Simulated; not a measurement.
Start from Mg3Sb2 (space group P-3m1, No. 164; a = 4.596 Å, c = 7.272 Å). Axes: x lies along a and z along c of the hexagonal cell.

It is then changed as follows: the cell is stretched by 0.90 % along z with no lateral relaxation, atoms relaxed at fixed cell.

Levels (PAW, earlier PAW set): PBE (420 eV, scalar-relativistic without spin-orbit coupling); r2SCAN (500 eV, scalar-relativistic without spin-orbit coupling).

The geometry is relaxed with PBE.

| Item | Result |
|---|---|
| PBE band gap | 0.19 eV |
| PBE pressure | -0.34 GPa |
| PBE width of the top valence band | 2.41 eV |

Question: How does going to r2SCAN change the band gap, pressure and width of the top valence band?

Answer: The band gap grows by 0.44 eV, from 0.19 eV to 0.63 eV; the pressure shrinks by 0.84 GPa to -1.18 GPa; the width of the top valence band increases by 0.09 eV to 2.50 eV.

Single points use the geometry relaxed with PBE. Their cutoffs differ, which shifts pressures a little. With Sb present, leaving out spin-orbit coupling can change the band edges. The cells carry an imposed strain or load. Whether these cells are dynamically stable was not tested. The zero or small gap of Mg3Sb2 can change with the level of theory.
